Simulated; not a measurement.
For Ti (model structure, started from the bcc type, Im-3m, No. 229, 1 atom in the cell; like a known high-temperature phase), PBEsol (plane waves, PAW) gives:

```
Item                       Result
-------------------  ------------
lattice parameter a       3.210 Å
bulk modulus B0           113 GPa
cohesive energy      5.73 eV/atom
```

Q: What does r²SCAN (plane waves, PAW) give for the same quantities?

A: 
- lattice constant a: 3.253 Å (goes up by 1.3 %)
- bulk modulus: 111 GPa (stays essentially unchanged)
- cohesive energy: 4.53 eV/atom (decreases by 1.20 eV/atom)

Changes are worked out from the printed values.

Unless a cell is named, each level is at its own relaxed cell (PBEsol 16.54, r²SCAN 17.21 Å³/atom).

The crystal itself was run without spin with PBEsol, r²SCAN; a magnetic state was not tried in these runs. The cohesive energies are taken against a spin-polarised Ti atom with 4 μB (four unpaired electrons) at both levels; the real atom's ground state has two unpaired electrons (3d² 4s²).

Caveats: the bulk modulus is −V dP/dV from two relaxed cells at ±2 % in volume (PBEsol, r²SCAN). The program's density-functional and Hartree–Fock values are scalar-relativistic unless marked +SOC, with PAW data made under PBE.

A model structure was made by putting elements into a prototype or built by hand; here it ended with the formula and space group of a phase in our tables. These are static values for a bcc cell held by symmetry: bcc Ti is dynamically unstable at low temperature, where hcp is the stable phase.
